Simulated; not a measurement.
Cell and atoms of molten Si24O51Mo: The frame is taken from the liquid, at a set temperature of 3500 K (mean kinetic temperature of the stretch 3642 K), run with the CHGNet potential and a short-range wall. O atoms were pushed apart under 1.9 Å during the dynamics, to hinder bonds among them. The volume is set by the preparation, not predicted. It is a model cell: composition and starting density were chosen by hand, and all elements were melted together. The stretch lasted under a few ps.

```
MoO51Si24
1.0
   10.45868     0.00000     0.00000
    0.00000    10.45868     0.00000
    0.00000     0.00000    10.45868
Si O Mo
24 51 1
Direct
  0.28342   0.39349   0.53692
  0.63728   0.04559   0.30830
  0.57901   0.96224   0.80980
  0.37511   0.11421   0.91369
  0.26058   0.34441   0.78925
  0.39727   0.63867   0.79770
  0.28478   0.83096   0.99008
  0.11849   0.00358   0.82176
  0.43991   0.93370   0.22721
  0.27902   0.54617   0.21770
  0.42522   0.19750   0.40558
  0.06270   0.59734   0.52855
  0.21056   0.03431   0.38708
  0.64077   0.88670   0.49310
  0.64456   0.50049   0.12147
  0.00514   0.92387   0.21576
  0.01899   0.67226   0.10078
  0.41366   0.33281   0.15008
  0.03932   0.52918   0.85180
  0.65758   0.68654   0.89184
  0.82352   0.32527   0.98005
  0.21412   0.83602   0.58656
  0.84260   0.05483   0.87834
  0.88090   0.12921   0.15525
  0.00954   0.07584   0.19362
  0.74716   0.97640   0.77370
  0.16433   0.88998   0.92269
  0.08300   0.55137   0.66729
  0.21369   0.31650   0.63871
  0.06684   0.61965   0.96935
  0.33146   0.49929   0.73862
  0.85385   0.82723   0.23274
  0.34737   0.80382   0.15416
  0.37934   0.64907   0.28356
  0.82080   0.18493   0.91686
  0.90835   0.43472   0.85445
  0.48904   0.09188   0.80622
  0.93638   0.56096   0.43408
  0.16006   0.64529   0.20901
  0.27105   0.94346   0.48877
  0.06981   0.95073   0.35614
  0.70815   0.60125   0.01220
  0.52447   0.08925   0.41830
  0.73025   0.01123   0.43608
  0.18682   0.47481   0.43079
  0.20773   0.20535   0.40602
  0.40429   0.96787   0.97450
  0.27247   0.39960   0.17609
  0.92509   0.27343   0.07391
  0.73242   0.16544   0.24345
  0.58837   0.87518   0.62320
  0.94599   0.58054   0.20275
  0.41714   0.34586   0.52185
  0.14368   0.73496   0.49567
  0.39962   0.21047   0.05011
  0.74477   0.73606   0.77427
  0.58432   0.83191   0.89568
  0.30807   0.05078   0.24955
  0.15578   0.41539   0.85369
  0.49301   0.45604   0.11793
  0.71609   0.74610   0.47104
  0.83870   0.01538   0.04080
  0.52628   0.86008   0.37176
  0.71667   0.37875   0.07031
  0.15626   0.94246   0.67972
  0.22357   0.09808   0.88251
  0.44074   0.29597   0.29100
  0.34765   0.26887   0.86846
  0.34964   0.70132   0.93324
  0.98150   0.00159   0.81608
  0.36242   0.78424   0.72116
  0.67411   0.55816   0.27266
  0.56059   0.00514   0.16582
  0.55435   0.59455   0.79427
  0.01261   0.82567   0.07789
  0.79756   0.69693   0.31682
```

All values below come from PBE, scalar-relativistic without spin-orbit coupling (plane waves to 420 eV, PAW). Sampling: the zone centre alone; Fermi-Dirac width 0.1 eV; no spin polarisation.

Problem. What static pressure (without the ions' kinetic part) does the frame have on this sampling and cutoff?

Solution. 0.23 GPa

Problem. Which atoms bear the largest forces, and how large is the r.m.s. force component?

Solution. Si8 (11.28 eV/Å along [0.97, -0.24, 0.01]), Si23 (10.89 eV/Å along [0.05, -0.99, -0.16]), O35 (10.84 eV/Å along [-0.35, 0.90, -0.24]), O70 (10.68 eV/Å along [-0.97, 0.22, 0.08]), Si24 (9.65 eV/Å along [-0.74, 0.49, -0.46]), O59 (8.55 eV/Å along [-0.76, 0.41, 0.50]), Mo76 (8.24 eV/Å along [0.07, -0.90, 0.43]), Si11 (7.70 eV/Å along [-0.65, 0.75, 0.09]). The r.m.s. component is 2.93 eV/Å.
